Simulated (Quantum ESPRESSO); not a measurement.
## Several settings converged on a (001) slab of Ag (cut from a parent of space group no. 225; 4 atoms in the cell)

```xyz
4
Lattice="2.9065 0.0000 0.0000 0.0000 2.9065 0.0000 0.0000 0.0000 20.1657" Properties=species:S:1:pos:R:3 pbc="T T T"
Ag     0.0000     0.0000     9.0552
Ag    -1.4533     1.4533     7.0000
Ag     0.0000     0.0000    13.1657
Ag    -1.4533     1.4533    11.1105
```

Base method: PBE, PSlibrary PAW (PBE) pseudopotentials (plane waves; Quantum ESPRESSO).

Base settings: ecutwfc = 50 Ry; ecutrho = 300 Ry; occupations = smearing; smearing = fd; degauss = 0.0073499 Ry; mixing_mode = local-TF; potentials = {Ag: Ag.pbe-n-kjpaw_psl.1.0.0.UPF}; K_POINTS = automatic 7 7 1 0 0 0; conv_thr = 1e-11 Ry; mixing_beta = 0.5.

The count of work is k-points × plane waves × bands × iterations; it is no time. Core times come from one kind of shared machine, to one figure; runs under 30 s give none.

**The vacuum**

The mesh stays at the base's, so the ladder's end is converged at best in this setting alone.

Only quantities that move along the ladder and can be compared are tabulated.

| vacuum between outermost atoms (Å) | free energy less the last step's (meV/atom) | largest difference of a force vector from the last step's (eV/Å) | count of work / last | core time / last (rough) |
|---|---|---|---|---|
| 3.0 | -148.72 | 0.548 | 0.16 | 0.3 |
| 5.0 | -21.51 | 0.095 | 0.22 | 0.3 |
| 7.0 | -2.32 | 0.007 | 0.27 | 0.4 |
| 14.0 | 0.00 | 0.000 | 0.45 | 0.5 |
| 30.0 | 0.00 | 0.000 | 1.0 | 1 |

Smallest vacuum between outermost atoms (Å) that holds the forces within 0.02 eV/Å of the last step, with all finer ones: 7.0, at 0.27 of the last step's count of work and about 0.4 of the last step's time; the step before is off by 0.095 eV/Å.

Smallest vacuum between outermost atoms (Å) that holds the free energy within 5 meV/atom of the last step, with all finer ones: 7.0, at 0.27 of the last step's count of work and about 0.4 of the last step's time; the step before is off by 22 meV/atom.

**The k-point mesh**

Only quantities that move along the ladder and can be compared are tabulated.

| K_POINTS | free energy less the last step's (meV/atom) | largest difference of a force vector from the last step's (eV/Å) | count of work / last | core time / last (rough) |
|---|---|---|---|---|
| automatic 3 3 1 0 0 0 | -65.62 | 0.204 | 0.023 | 0.1 |
| automatic 5 5 1 0 0 0 | -22.97 | 0.126 | 0.044 | 0.2 |
| automatic 7 7 1 0 0 0 | -9.44 | 0.054 | 0.073 | 0.1 |
| automatic 30 30 1 0 0 0 | 0.00 | 0.000 | 1.0 | 1 |

Coarsest K_POINTS that holds the forces within 0.02 eV/Å: not settled: the last two steps still differ by 0.054 eV/Å, over half the tolerance, so the ladder does not show it.

Coarsest K_POINTS that holds the free energy within 5 meV/atom: not settled: the last two steps still differ by 9.4 meV/atom, over half the tolerance, so the ladder does not show it.

**The plane-wave cutoff**

Moved along: ecutrho.

The mesh stays at the base's, so the ladder's end is converged at best in this setting alone.

Only quantities that move along the ladder and can be compared are tabulated.

```tsv
ecutwfc	free energy less the last step's (meV/atom)	largest difference of a force vector from the last step's (eV/Å)	count of work / last	core time / last (rough)
25 Ry	6491.15	0.327	0.13	0.2
35 Ry	236.64	0.013	0.20	0.3
50 Ry	70.88	0.002	0.35	0.3
100 Ry	0.00	0.000	1.0	1
```

Coarsest ecutwfc that holds the forces within 0.005 eV/Å of the last step, with all finer ones: 50 Ry, at 0.35 of the last step's count of work and about 0.3 of the last step's time; the step before is off by 0.013 eV/Å.

Coarsest ecutwfc that holds the free energy within 5 meV/atom: not settled: the last two steps still differ by 71 meV/atom, over half the tolerance, so the ladder does not show it.

On the base run: the starting cell has typed, rounded lattice constants, without a prior relaxation at this level. The slab is cut from that crystal, and its faces are unrelaxed. Its lattice was rescaled by up to half a per cent.
